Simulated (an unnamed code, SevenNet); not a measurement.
For YOF (R-3m, No. 166, 6 atoms in the primitive cell; a and c are those of the hexagonal cell, three times as large; start mp-3637), the machine-learned potential SevenNet-0 (trained on PBE and PBE+U data) gives:

* **lattice constant a**: 3.832 Å
* **lattice parameter c**: 19.147 Å

Problem. What does PBEsol in the unnamed code (PAW) give for the same quantities?

Solution. 
- lattice constant a: 3.774 Å (shrinks by 1.5 %)
- lattice parameter c: 18.819 Å (shrinks by 1.7 %)

Changes are worked out from the printed values.

Unless a cell is named, each level is at its own relaxed cell (SevenNet-0 13.53, PBEsol 12.90 Å³/atom).

Caveats: the relaxation could not lower the start's symmetry, so the cell can be a saddle point above a distorted one (SevenNet-0, PBEsol). The unnamed code's density-functional and Hartree–Fock values are scalar-relativistic unless marked +SOC, with PAW data made under PBE.

A start named mp-… is a Materials Project structure, which need not be a measured phase.

The unnamed code is a quantum-chemistry and plane-wave program.
